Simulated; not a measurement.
```yaml
crystal:
  lattice:
    - [2.51159, 0.00000, 0.00000]
    - [-1.25580, 2.17510, 0.00000]
    - [0.00000, 0.00000, 4.18031]
  atoms:
    - { symbol: C, position: [0.00000, 0.00000, 0.00023] }
    - { symbol: C, position: [0.00000, 0.00000, 0.37477] }
    - { symbol: C, position: [0.66667, 0.33333, 0.50023] }
    - { symbol: C, position: [0.66667, 0.33333, 0.87477] }
```

Calculation: PBE (plane waves to 420 eV, PAW). Spin–orbit coupling is left out; PBE gaps are too small against experiment. Its k-point mesh 9×9×5, Fermi–Dirac width 0.01 eV.

### Question
Which polytype is this, and how does it compare with the cubic form?

### Answer
C 2H (hh), stacking AC, hexagonality 100 %, space group P6_3/mmc (a stacking that need not occur in nature); +24.6 meV/atom against 3C, layer spacing over a = 0.8322 (ideal 0.8165), PBE gap 3.35 eV.
